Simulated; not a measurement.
```
CELL_PARAMETERS angstrom
     -7.18289     0.00000    -6.92041
      7.16691     0.00000    -6.90387
      0.00000    -9.93073     0.00000
ATOMIC_POSITIONS crystal
  Ba 0.45978 0.52186 0.75000
  Ba 0.96039 0.02459 0.75000
  Ba 0.53850 0.47743 0.25000
  Sr 0.04684 0.97036 0.25000
  Sr 0.02212 0.44791 0.25000
  Sr 0.52917 0.96034 0.25000
  Sr 0.97904 0.55150 0.75000
  Ba 0.47558 0.03282 0.75000
  Zr 0.24450 0.25261 0.00099
  Zr 0.75146 0.75137 0.00176
  Zr 0.24848 0.75261 0.00344
  Zr 0.74893 0.25236 0.99980
  Zr 0.24848 0.75261 0.49656
  Zr 0.74893 0.25236 0.50020
  Zr 0.24450 0.25261 0.49901
  Zr 0.75146 0.75137 0.49824
  S  0.72345 0.70615 0.75000
  S  0.22088 0.20464 0.75000
  S  0.27912 0.29737 0.25000
  S  0.78306 0.80662 0.25000
  S  0.19527 0.70421 0.25000
  S  0.70449 0.21424 0.25000
  S  0.80216 0.29518 0.75000
  S  0.28262 0.77959 0.75000
  S  0.99907 0.19555 0.04826
  S  0.49922 0.70803 0.03841
  S  0.00128 0.79711 0.96347
  S  0.50080 0.29333 0.96324
  S  0.19710 0.49707 0.95663
  S  0.70598 0.00095 0.95986
  S  0.80259 0.50260 0.04660
  S  0.29936 0.99900 0.05095
  S  0.80259 0.50260 0.45340
  S  0.29936 0.99900 0.44905
  S  0.19710 0.49707 0.54337
  S  0.70598 0.00095 0.54014
  S  0.00128 0.79711 0.53653
  S  0.50080 0.29333 0.53676
  S  0.99907 0.19555 0.45174
  S  0.49922 0.70803 0.46159
```

All values below come from PBE (plane waves to 420 eV, PAW). Spin–orbit coupling is left out; PBE gaps are too small against experiment. Its k-point mesh 2×2×2, Fermi–Dirac width 0.01 eV.

Give the composition and order of this alloy cell, and its volume, bond lengths and gap.

A 40-atom cell of (Ba,Sr)ZrS3 started in the GdFeO3-type perovskite structure, site fractions Ba 0.500, Sr 0.500, short-range order 0.00 in the first shell of the mixed sites (0 is random, a negative value favours unlike neighbours), space group Pm at the end.
```
Property                                                                                                                                                                                                                  Result
----------------------------------------------  --------------------------------------------------------------------------------------------------------------------------------------------------------------------------------
volume per atom                                                                                                                                                                                                         24.63 Å³
S–Zr bonds                                                                                                                                                                          2.565 Å on average, from 2.530 to 2.649 (48)
Ba–S bonds                                                                                                                                                                          3.294 Å on average, from 3.092 to 3.884 (34)
Ba–Zr bonds                                                                                                                                                                         4.334 Å on average, from 3.993 to 4.743 (32)
S–Sr bonds                                                                                                                                                                          3.182 Å on average, from 3.007 to 3.456 (32)
check of the structure type                     not passed: over a tenth of the atoms count other neighbours than the ideal type within 1.2 times their shortest bond (scaled by covalent radii), so no mixing enthalpy is given
PBE gap over the mesh and listed points off it                                                                                                                                                                           1.16 eV
```
